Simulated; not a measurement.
Mg2FeH6, pressure series

The reference is Mg2FeH6 (space group Fm-3m, No. 225; a = 6.359 Å; non-magnetic).

Cell and atoms are relaxed at each pressure.

Method: DFT with r2SCAN, PAW potentials and a 500 eV plane-wave cutoff, no spin-orbit coupling.

Notes on the quantities. enthalpy: H = E + PV relative to the base's energy.

| change | electron mass | enthalpy | shortest interatomic distance |
|---|---|---|---|
| base | 2.7 mₑ along k, 0.68 mₑ across (at X) | – | 1.545 Å |
| pressure −2 GPa | 2.6 mₑ along k, 0.68 mₑ across (at X) | -0.09 eV/atom | 1.549 Å |
| pressure −1 GPa | 2.6 mₑ along k, 0.68 mₑ across (at X) | -0.04 eV/atom | 1.547 Å |
| pressure 1.8 GPa | 2.7 mₑ along k, 0.69 mₑ across (at X) | +0.08 eV/atom | 1.542 Å |
| pressure 4.2 GPa | 2.8 mₑ along k, 0.69 mₑ across (at X) | +0.18 eV/atom | 1.538 Å |
| pressure 9 GPa | 2.9 mₑ along k, 0.69 mₑ across (at X) | +0.38 eV/atom | 1.531 Å |
| pressure 18 GPa | 2.5 mₑ along k, 0.67 mₑ across (at X) | +0.74 eV/atom | 1.519 Å |
| pressure 30 GPa | – | +1.18 eV/atom | ? |
| pressure 45 GPa | 2.3 mₑ along k, 0.69 mₑ across (at X) | +1.69 eV/atom | ? |
| pressure 60 GPa | – | +2.17 eV/atom | 1.483 Å |

### Question
Some entries are withheld; estimate them.

### Answer

- pressure 30 GPa, shortest interatomic distance: 1.507 Å
- pressure 45 GPa, shortest interatomic distance: 1.494 Å

The levels and masses belong to the bands next to the band gap. Load acts through the strain it causes; cell and atoms are relaxed under it. Effective masses come from finite differences of ±0.01 Å⁻¹. Along k means along the line from Γ to the band edge. Stability against distortions was not tested. No other phases were tried under pressure. Seeded moments were not kept for the base. The final runs are not spin-polarised.
